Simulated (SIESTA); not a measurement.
**Short convergence ladders for the (001) slab of Cd (cut from a parent of space group no. 194; 4 atoms in the cell)**

```
Cd
1.0
    2.97106     0.00000     0.00000
   -1.48553     2.57301     0.00000
    0.00000     0.00000    22.40472
Cd
4
Direct
  0.66667   0.33333   0.43748
  0.33333   0.66667   0.31243
  0.66667   0.33333   0.68757
  0.33333   0.66667   0.56252
```

Base method: GGA PBE, numerical atomic orbitals DZP, PseudoDojo PBE standard norm-conserving potentials (rewritten from UPF to PSML) in SIESTA.

Base settings: XC.functional = GGA; XC.authors = PBE; potentials = PseudoDojo PBE standard; PAO.BasisSize = DZP; PAO.EnergyShift = 0.01 Ry; MeshCutoff = 400 Ry; kgrid.MonkhorstPack = 8 8 1; OccupationFunction = MP; OccupationMPOrder = 0; ElectronicTemperature = 100 meV.

**The vacuum**

The mesh stays at the base's, so the ladder's end is converged at best in this setting alone.

Only quantities that move along the ladder and can be compared are tabulated; forces are left out, as grid noise moves with the cell. At the smallest vacuums the slab bonds to its periodic images, which the single k-point along the normal samples poorly, so the size of those differences is rough.

```tsv
vacuum between outermost atoms (Å)	free energy less the last step's (meV/atom)
3.0	-137.52
4.0	-81.10
5.0	-30.79
6.0	-2.96
7.0	-0.01
8.0	0.00
10.0	0.05
12.0	-0.01
14.0	-0.02
17.0	0.01
20.0	0.03
25.0	0.04
30.0	0.00
```

Smallest vacuum between outermost atoms (Å) that holds the free energy within 1 meV/atom of the last step, with all finer ones: 7.0; the step before is off by 3.0 meV/atom.

**The cutoff of the real-space grid**

The k-point mesh stays at the base's, so the ladder's end is converged at best in this setting alone.

Only quantities that move along the ladder and can be compared are tabulated.

```csv
MeshCutoff,free energy less the last step's (meV/atom)
200 Ry (203 Ry used),-4.54
240 Ry (240 Ry used),-4.00
280 Ry (317 Ry used),-1.19
340 Ry (344 Ry used),-1.12
400 Ry (401 Ry used),-0.72
480 Ry (496 Ry used),-0.42
600 Ry (668 Ry used),-0.20
800 Ry (812 Ry used),0.00
```

State of the free energy at the end of the ladder: still drifting one way, by 0.42 meV/atom over the last two steps, so the last step is no safe reference.

Two neighbours can agree and both be off: 200 Ry and 240 Ry differ by 0.54 meV/atom in the free energy, yet lie about 4.0 meV/atom from the last step.

On the base run: the starting cell has typed, rounded lattice constants, without a prior relaxation at this level. The slab is cut from that crystal, and its faces are unrelaxed. Its lattice was rescaled by up to half a per cent. Values carry the incompleteness of an atom-centred basis.
